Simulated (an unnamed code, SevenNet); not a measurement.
For WCl6 (R-3, No. 148), the machine-learned potential SevenNet-0 (trained on PBE and PBE+U data) gives:

lattice constant a: 6.735 Å
c axis length: 17.575 Å

Task: What does r²SCAN (unnamed code, PAW) give for the same quantities?

Result: 
- lattice constant a: 6.253 Å (falls by 7.2 %)
- lattice parameter c: 17.120 Å (drops by 2.6 %)

Changes are worked out from the printed values.

Unless a cell is named, each level is at its own relaxed cell (SevenNet-0 32.88, r²SCAN 27.61 Å³/atom).

Levels without +SOC leave out spin–orbit coupling, which shifts energies and cells of such heavy elements.

The unnamed code's density-functional and Hartree–Fock values are scalar-relativistic unless marked +SOC, with PAW data made under PBE.
